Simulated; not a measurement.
A periodic model of amorphous gallium oxide (Ga24O36):

```xyz
60
Lattice="9.2704 -0.0197 -0.2005 -0.0197 8.7187 -0.1871 -0.2005 -0.1871 9.7736" Properties=species:S:1:pos:R:3 pbc="T T T"
Ga     5.9286     7.3339     2.7170
Ga     8.1383     5.1454     3.0218
Ga     4.4407     4.0325     2.0865
Ga     0.0600     5.4869     9.5786
Ga     1.3450     2.7622     7.7331
Ga     2.2104     1.4105     2.8922
Ga     1.2196     0.1680     0.0132
Ga     6.7599     3.1614     5.8945
Ga     0.3926     3.2286     1.2074
Ga     2.6177     8.0673     5.3174
Ga     4.8366     5.6286     4.7743
Ga     3.8340     0.8509     8.3029
Ga     5.6476     0.0811     6.0058
Ga     2.7015     6.8530     1.5913
Ga     6.3451     5.2030     7.9223
Ga     7.0436     7.6810     8.6618
Ga     8.0164     0.8292     1.7881
Ga     6.4620     2.8447    -0.1967
Ga     8.8459     0.3615     6.6033
Ga    -0.0131     2.5823     4.6282
Ga     0.1890     7.6891     3.7253
Ga     4.6722     0.6735     1.2398
Ga     3.4485     2.5305     5.6445
Ga     2.0886     4.8410     3.9463
O      8.9386     4.9281     1.2584
O      1.1944     3.1482     3.2246
O      3.9469     8.4263     6.6634
O      5.4562     0.9397     9.3166
O      0.7433     0.9430     8.1420
O      5.5425     6.6475     8.6826
O      8.5080     8.5311     0.0619
O      3.7392     3.9360     4.4532
O      2.8150     5.0811     2.1335
O      1.5675     6.9830     0.0676
O      1.3900     3.1789     5.9109
O      7.1439     8.4588     6.9155
O      5.9501     4.8936     6.0851
O      5.5438     7.4901     4.5598
O      8.1019     6.0548     8.1663
O      8.2633     1.9852     5.9464
O      5.3668     1.9054     5.7036
O      5.2509     4.0089     0.4592
O      6.8144     3.4008     7.9622
O      7.7948     6.9777     2.8020
O      0.7051     8.0826     5.5614
O      1.7972     8.0782     2.7269
O      8.9352     0.8367     3.4325
O      3.2409     2.4634     7.5701
O      7.8784     2.5022     0.9778
O      0.7846     3.7429     9.2124
O      5.6084     5.3345     3.0274
O      2.8066     1.0407     4.6796
O      3.1431     0.4161    -0.0229
O      7.7497     3.6958     4.1368
O      4.3796     7.5845     1.6269
O      6.2851     0.4059     2.2463
O      0.4924     5.7795     4.0345
O      1.1371     1.5216     1.3122
O      3.8765     2.1179     2.2023
O      3.0593     6.3285     4.9124
```

Level of theory: PBE, scalar-relativistic without spin-orbit coupling (plane waves to 420 eV, PAW).

Preparation: random packing, a CHGNet melt and quench, and a DFT relaxation. O atoms were pushed apart under 1.9 Å during the dynamics, to hinder bonds among them. The hot cell started wider than the set density and was brought back towards it in steps. It is the lowest in DFT energy of 8 quenches. It is a model cell: composition and starting density were chosen by hand, and all elements were melted together. No dispersion term was used. Its density started from a set value of 4.60 and ended at 4.73 g/cm³. The simulated quench (nominally 88 K/ps over its main leg) is rapid and tends to freeze in more defects than a deposited or slowly cooled glass has. Values belong to this one cell and scatter from quench to quench. Volume and shape were free in the relaxation.

Cut-offs for bonds: Ga-Ga 2.68 Å, Ga-O 2.30 Å, O-O 1.58 Å. Two cations that share two anions don't count as bonded, nor two that share one unless they lie closer than Ga-Ga 2.61 Å.

Task: Give the coordination numbers, mean bond lengths and angles.

Result: 
The mean coordination of Ga by anions is 4.46 (13 with 4, 11 with 5). The mean coordination of O is 2.97 (2 with 2, 33 with 3, 1 with 4) and the mean Ga-O bond is 1.924 Å (spread 0.073 Å, 107 counted). The bond angle at Ga comes out as mean 107.7°, spread 21.8°. The bond angle at O is mean 116.2°, spread 14.1°.

Task: Which atoms depart from the most common coordination of their element?

Result: Ga1 has 5 (O38 1.89 Å, O44 1.90 Å, O55 1.91 Å, O56 1.94 Å, O51 2.05 Å); Ga6 has 5 (O58 1.91 Å, O52 1.92 Å, O59 1.94 Å, O26 2.04 Å, O46 2.09 Å); Ga7 has 5 (O58 1.88 Å, O29 1.93 Å, O53 1.94 Å, O34 1.95 Å, O31 2.04 Å); Ga8 has 5 (O41 1.89 Å, O40 1.91 Å, O37 1.92 Å, O43 2.08 Å, O54 2.09 Å); Ga9 has 5 (O58 1.87 Å, O25 1.88 Å, O49 1.92 Å, O50 1.99 Å, O26 2.17 Å); Ga11 has 5 (O37 1.87 Å, O60 1.92 Å, O51 1.93 Å, O38 2.00 Å, O32 2.04 Å); Ga20 has 5 (O40 1.90 Å, O54 1.91 Å, O26 1.94 Å, O35 1.99 Å, O47 2.02 Å); Ga21 has 5 (O46 1.93 Å, O44 1.94 Å, O45 1.95 Å, O57 1.96 Å, O47 1.98 Å); Ga22 has 5 (O59 1.91 Å, O55 1.92 Å, O56 1.92 Å, O53 2.00 Å, O28 2.01 Å); Ga23 has 5 (O32 1.87 Å, O52 1.89 Å, O48 1.94 Å, O41 2.02 Å, O35 2.17 Å); Ga24 has 5 (O57 1.85 Å, O32 1.95 Å, O33 1.97 Å, O60 2.02 Å, O26 2.05 Å); O26 has 4 (Ga20 1.94 Å, Ga6 2.04 Å, Ga24 2.05 Å, Ga9 2.17 Å); O30 has 2 (Ga15 1.82 Å, Ga16 1.82 Å); O42 has 2 (Ga18 1.80 Å, Ga3 1.82 Å).

Task: List the pairs of like atoms that count as bonded by the rules above.

Result: There are none by these rules.
